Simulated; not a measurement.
## (Hf,Ce)O2: CeHfO4

A 24-atom cell of (Hf,Ce)O2 started in the polar orthorhombic (Pca2_1) structure, site fractions Hf 0.500, Ce 0.500, short-range order 0.00 among the nearest mixed sites of the first mixed sublattice (0 is the random value, a negative one favours unlike neighbours; this small cell is nonetheless ordered, with Ce and Hf in alternate layers along the first lattice vector), space group P2_1 at the end.

Calculation: PBE (plane waves to 420 eV, PAW). Spin–orbit coupling is left out; the runs are not spin-polarised; PBE gaps are too small against experiment; cerium has no Hubbard term. Its k-point mesh 4×2×4, Fermi–Dirac width 0.01 eV.

- volume per atom: 12.78 Å³
- Ce–O bonds (within 1.22 times the sum of covalent radii): 2.425 Å on average, from 2.192 to 3.146 (32)
- Hf–O bonds (within 1.22 times the sum of covalent radii): 2.182 Å on average, from 2.066 to 2.275 (28)
- PBE gap over the mesh and listed points off it: 1.80 eV

```yaml
crystal:
  lattice:
    - [5.46295, 0.00836, 0.00000]
    - [0.01612, 10.57927, 0.00000]
    - [0.00000, 0.00000, 5.30549]
  atoms:
    - { symbol: Ce, position: [0.52471, 0.37157, 0.26725] }
    - { symbol: Ce, position: [0.52471, 0.87157, 0.26725] }
    - { symbol: Hf, position: [0.97248, 0.36302, 0.75721] }
    - { symbol: Hf, position: [0.97248, 0.86302, 0.75721] }
    - { symbol: Ce, position: [0.47529, 0.12843, 0.76725] }
    - { symbol: Ce, position: [0.47529, 0.62843, 0.76725] }
    - { symbol: Hf, position: [0.02752, 0.13698, 0.25721] }
    - { symbol: Hf, position: [0.02752, 0.63698, 0.25721] }
    - { symbol: O, position: [0.86578, 0.48164, 0.09111] }
    - { symbol: O, position: [0.86578, 0.98164, 0.09111] }
    - { symbol: O, position: [0.64625, 0.45342, 0.63193] }
    - { symbol: O, position: [0.64625, 0.95342, 0.63193] }
    - { symbol: O, position: [0.13422, 0.01836, 0.59111] }
    - { symbol: O, position: [0.13422, 0.51836, 0.59111] }
    - { symbol: O, position: [0.35375, 0.04658, 0.13193] }
    - { symbol: O, position: [0.35375, 0.54658, 0.13193] }
    - { symbol: O, position: [0.25216, 0.26155, 0.51164] }
    - { symbol: O, position: [0.25216, 0.76155, 0.51164] }
    - { symbol: O, position: [0.21558, 0.27057, 0.00887] }
    - { symbol: O, position: [0.21558, 0.77057, 0.00887] }
    - { symbol: O, position: [0.74784, 0.23845, 0.01164] }
    - { symbol: O, position: [0.74784, 0.73845, 0.01164] }
    - { symbol: O, position: [0.78442, 0.22943, 0.50887] }
    - { symbol: O, position: [0.78442, 0.72943, 0.50887] }
```
